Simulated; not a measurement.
**LiTaO₃ (space group R3c, No. 161)**

LiTaO₃ is modelled in the trigonal space group R3c, hexagonal axes (No. 161), Pearson symbol hR10. Cell: a = 5.1367 Å, b = 5.1367 Å, c = 13.8009 Å, α = 90.00°, β = 90.00°, γ = 120.00°. Li on 6a sees 3 O at 2.037 Å and 3 O at 2.276 Å. Ta on 6a is surrounded by 3 O at 1.911 Å and 3 O at 2.073 Å (octahedral). O on 18b is surrounded by 1 Ta at 1.911 Å and 1 Ta at 2.073 Å and 1 Li at 2.037 Å and 1 Li at 2.276 Å. (Neighbours: up to the widest gap in distance over summed covalent radii, below 1.35, at either atom; cation-cation and far metal-metal contacts left out.)
(The calculation used a cell of 10 atoms; values per cell refer to that cell.)

All numbers come from r2SCAN, scalar-relativistic without spin-orbit coupling. k-mesh 8×8×8 (Γ-centred); smearing 0.05 eV (Fermi–Dirac).

```json
{
 "volume_per_atom": "10.51 Å³",
 "density": "7.45 g/cm³",
 "band_gap": "4.36 eV (uncertain: the edges found on the path are not clean extrema)",
 "total_energy": "-2372.426 eV/atom (σ→0; compares only within this code and set-up)"
}
```

Spin-orbit coupling, missing from the scalar runs, can matter with Ta. No phonon test of stability was made.
